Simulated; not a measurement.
The parent structure is PbS in the rock salt structure (space group Fm-3m, No. 225; a = 6.0089 Å). Axes: x, y, z lie along the cube axes.

Method: PBE (PAW; 420 eV plane waves; spin-orbit coupling left out).

Before the change:

| Property | Result |
|---|---|
| Valley order | L along ⟨111⟩ 0.49 eV; a point along ⟨110⟩, about 0.6 Å⁻¹ from Γ 1.36 eV |
| Electron mass | 0.16 mₑ (at L) |

Now apply this change: tensor shear ε_xy = +0.57 % (engineering shear γ = 0.0114); the atoms relax in the strained cell.

Question: What does the calculation give for the valley order after the change?

Answer: The valley order (the lowest conduction-band minima on the path, energy above the VBM, named in the base's zone) goes from L along ⟨111⟩ 0.49 eV; a point along ⟨110⟩, about 0.6 Å⁻¹ from Γ 1.36 eV to L along [1-11] 0.44 eV; L along [111] 0.50 eV; a point along [1-10], about 0.6 Å⁻¹ from Γ 1.29 eV; a point along [110], about 0.6 Å⁻¹ from Γ 1.39 eV.

Question: What does the calculation give for the electron mass after the change?

Answer: The electron mass changes from 0.16 mₑ (at L) to 0.17 mₑ along z, 0.15 mₑ across (at L).

With Pb present, leaving out spin-orbit coupling can change the band edges. The levels and masses belong to the bands next to the band gap. Masses are band curvatures over ±0.01 Å⁻¹ around the edge. Stability against distortions was not tested.
